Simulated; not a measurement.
Consider MgF$_{2}$ in the rutile structure (space group P4_2/mnm, No. 136; a = 4.6984 Å, c = 3.0928 Å). Axes: x, y, z lie along a, b, c of the conventional cell.

(Cell as relaxed with PBE.)

Levels (PAW): PBE (420 eV, no SOC); r2SCAN (500 eV, scalar-relativistic without spin-orbit coupling).

Each level relaxes its own structure.

```
base                      PBE    r2SCAN
-------------------  --------  --------
volume per atom      11.38 Å³  10.85 Å³
lattice parameter a   4.698 Å   4.622 Å
band gap              6.83 eV   8.07 eV
```

Perturbation: uniaxial stress, 5 GPa compression along x, with the cell and atoms free to relax against it.

| quantity | PBE | r2SCAN |
|---|---|---|
| shift of the gap caused by the change | +0.12 eV | [?] |
| energy relative to the base (free energy F) | +13 meV/atom | [?] |
| band gap | 6.95 eV | [?] |
| strain response (xx, yy, zz) | (−7.05, +4.01, +0.97) % | [?] |

Problem. Predict the r2SCAN column.

Solution. 
- shift of the gap caused by the change, r2SCAN: +0.14 eV
- energy relative to the base (free energy F), r2SCAN: +12 meV/atom
- band gap, r2SCAN: 8.21 eV
- strain response (xx, yy, zz), r2SCAN: (−6.78, +4.03, +0.79) %

PBE's shift of the gap caused by the change lies 0.027 eV below r2SCAN's; PBE's energy relative to the base lies 1.2 meV/atom above r2SCAN's; PBE's band gap lies 1.26 eV below r2SCAN's. Neither level is exact; r2SCAN is the comparison here, not a measurement.

Stability under load was not tested beyond the relaxation.
